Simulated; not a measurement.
Base system: CaSe in the rock salt structure (space group Fm-3m, No. 225; a = 5.958 Å). Axes: x, y, z lie along the cube axes.

Calculations: PBE (plane waves to 420 eV, PAW, spin-orbit coupling left out).

It is then changed as follows: every lattice vector is shortened by 2.50 %, atoms relaxed at fixed cell.

Predict the stress tensor and what it implies for the stiffness.

Stress of the strained cell less that of the base (GPa, compression positive):
```
   4.25    0.00    0.00
   0.00    4.25    0.00
   0.00    0.00    4.25
```

Then B = −ΔP/(ΔV/V₀) with ΔV/V₀ = -0.0731 gives secant stiffness values (nonlinear terms included at this strain): B ≈ 58 GPa.

As a check, the harmonic strain energy −½ V₀ Δσ:ε is 26 meV/atom; the computed energy rise is 24 meV/atom.

No phonon test of stability was made.

The program is a code for electronic structure.
